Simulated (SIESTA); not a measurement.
## Several settings converged on CuAu (P4mm, 2 atoms in the cell)

```
CELL_PARAMETERS angstrom
      2.81400     0.00000     0.00000
      0.00000     2.81400     0.00000
      0.00000     0.00000     3.68835
ATOMIC_POSITIONS crystal
  Cu 0.00000 0.00000 0.01356
  Au 0.50000 0.50000 0.50000
```

Base method: GGA PBEsol, numerical atomic orbitals DZP, PseudoDojo PBEsol standard norm-conserving potentials (rewritten from UPF to PSML) run with SIESTA.

Base settings: XC.functional = GGA; XC.authors = PBEsol; potentials = PseudoDojo PBEsol standard; PAO.BasisSize = DZP; PAO.EnergyShift = 0.01 Ry; MeshCutoff = 300 Ry; kgrid.MonkhorstPack = 4 4 3; OccupationFunction = FD; ElectronicTemperature = 1160.45 K; MaxSCFIterations = 150.

Core times come from one kind of shared machine, to one figure; runs under 30 s give none.

**The cutoff of the real-space grid**

The second cell is the first with its lattice scaled by 0.98.

The mesh stays at the base's, so the ladder's end is converged at best in this setting alone.

Only quantities that move along the ladder and can be compared are tabulated.

| MeshCutoff | free energy less the last step's (meV/atom) | energy of the compressed cell less the first (meV/atom) | pressure (GPa) | largest difference of a force vector from the last step's (eV/Å) |
|---|---|---|---|---|
| 105 Ry (113 Ry used) | -36.00 | 8.05 | -4.17 | 0.088 |
| 135 Ry (140 Ry used) | -15.30 | 6.43 | -4.41 | 0.006 |
| 180 Ry (183 Ry used) | -7.71 | 4.62 | -5.13 | 0.012 |
| 240 Ry (263 Ry used) | -2.23 | 4.24 | -5.07 | 0.002 |
| 300 Ry (314 Ry used) | -1.67 | 4.16 | -4.91 | 0.003 |
| 330 Ry (357 Ry used) | -1.43 | 4.20 | -5.10 | 0.002 |
| 450 Ry (452 Ry used) | -0.24 | 3.79 | -4.89 | 0.004 |
| 525 Ry (558 Ry used) | -0.29 | 3.90 | -4.59 | 0.003 |
| 720 Ry (731 Ry used) | 0.00 | 3.97 | -4.71 | 0.000 |

Coarsest MeshCutoff that holds the free energy within 1 meV/atom of the last step, with all finer ones: 450 Ry (452 Ry used); the step before is off by 1.4 meV/atom.

Coarsest MeshCutoff that holds the energy of the compressed cell less the first within 1 meV/atom of the last step, with all finer ones: 180 Ry (183 Ry used); the step before is off by 2.5 meV/atom.

Coarsest MeshCutoff that holds the forces within 0.02 eV/Å of the last step, with all finer ones: 135 Ry (140 Ry used); the step before is off by 0.088 eV/Å.

The energy difference between the two cells stays within 1 meV/atom of the last step's from 180 Ry on, the total only from 450 Ry on: much of the error is common to both cells and cancels.

**The setting basis size**

Level: DFT, GGA PBEsol, numerical atomic orbitals (basis size as in each row), PseudoDojo PBEsol standard norm-conserving potentials (rewritten from UPF to PSML).

Moved along: PAO.BasisSize.

The second cell is the first with its lattice scaled by 0.98.

The mesh stays at the base's, so the ladder's end is converged at best in this setting alone.

The sets are ordered by size and need not be nested.

Only quantities that move along the ladder and can be compared are tabulated.

| basis (functions) | energy of the compressed cell less the first (meV/atom) | pressure (GPa) | largest difference of a force vector from the last step's (eV/Å) |
|---|---|---|---|
| SZ (20) | 107.28 | 13.48 | 0.079 |
| SZP (26) | -54.08 | -15.51 | 0.062 |
| DZ (32) | -84.82 | -19.97 | 0.194 |
| DZP (38) | 4.16 | -4.91 | 0.006 |
| TZP (50) | 0.74 | -5.53 | 0.009 |
| TZDP (56) | -5.50 | -6.79 | 0.000 |

Coarsest basis (functions) that holds the energy of the compressed cell less the first within 2 meV/atom: not settled: the last two steps still differ by 6.2 meV/atom, over half the tolerance, so the ladder does not show it.

Coarsest basis (functions) that holds the forces within 0.02 eV/Å of the last step, with all finer ones: DZP (38); the step before is off by 0.19 eV/Å.

Coarsest basis (functions) that holds the pressure within 1 GPa: not settled: the last two steps still differ by 1.3 GPa, over half the tolerance, so the ladder does not show it.

**The relaxed cell against the cutoff**

On CuAu (P4/mmm, 2 atoms in the cell): atoms on their sites.

In this ladder: MD.TypeOfRun = CG; MD.Steps = 40; MD.MaxForceTol = 0.02 eV/Ang; MD.VariableCell = true; MD.MaxStressTol = 0.05 GPa.

The mesh stays at the base's, so the ladder's end is converged at best in this setting alone.

Only quantities that move along the ladder and can be compared are tabulated.

```csv
MeshCutoff,relaxed volume (Å³/atom),relaxation steps,core time / last (rough)
255 Ry (288 Ry used),13.824,38,0.4
360 Ry (367 Ry used),13.796,40,0.6
450 Ry (450 Ry used),13.817,32,0.6
600 Ry (650 Ry used),13.816,34,1
```

Coarsest MeshCutoff that holds the relaxed volume within 0.014 Å³/atom of the last step, with all finer ones: 450 Ry (450 Ry used); the step before is off by 0.019 Å³/atom. That step (360 Ry) used all 40 relaxation steps allowed, so its volume may not be fully relaxed, and its offset need not come from the cutoff.

On the base run: the starting cell has typed, rounded lattice constants, without a prior relaxation at this level. Its lattice was rescaled by up to half a per cent. One atom was moved a little off its site on purpose. Spin polarisation is off. Values carry the incompleteness of an atom-centred basis. Without a gap this mesh is coarse (it stands for a supercell whose shortest vector is 11 Å).

Left out of this page: 4 runs of the series failed or unconverged; 8 runs of the series outside the window shown, repeating another row's setting, or not comparable.
